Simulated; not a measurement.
# CsPbCl3: pressure series

Start from CsPbCl3 in the cubic perovskite structure (space group Pm-3m, No. 221; a = 5.6735 Å).

Cell and atoms are relaxed at each pressure.

Computed with r2SCAN (plane waves to 500 eV, PAW, scalar-relativistic without spin-orbit coupling).

```csv
variant,lattice parameter a,band gap
base,10.721 bohr,2.46 eV
pressure −2 GPa,11.093 bohr,2.83 eV
pressure −1 GPa,10.882 bohr,2.64 eV
pressure 3 GPa,10.383 bohr,1.97 eV
pressure 7 GPa,10.085 bohr,1.42 eV
pressure 15 GPa,9.699 bohr,0.50 eV
pressure 30 GPa,[?],zero
pressure 50 GPa,8.885 bohr,zero
pressure 75 GPa,8.560 bohr,zero
pressure 100 GPa,8.333 bohr,zero
```

**Question.** Complete the table.

**Answer.** 
- pressure 30 GPa, lattice parameter a: 9.255 bohr

A case with no gap was solved on a k-mesh chosen for an insulator, which is coarse for it. Spin-orbit coupling, missing from the scalar runs, can matter with Pb. Load acts through the strain it causes; cell and atoms are relaxed under it. Stability against distortions was not tested. Competing high-pressure phases were not computed. All final runs are without spin polarisation. Many cubic perovskites are stable only at high temperature; tilts and polar distortions were not tested. This is not the structure that CsPbCl3 has at room temperature and ambient pressure. A zero or small gap of CsPbCl3 under pressure 30 GPa, CsPbCl3 under pressure 50 GPa and CsPbCl3 under pressure 75 GPa can be the functional's error rather than a property of the material.

The program is a first-principles code.
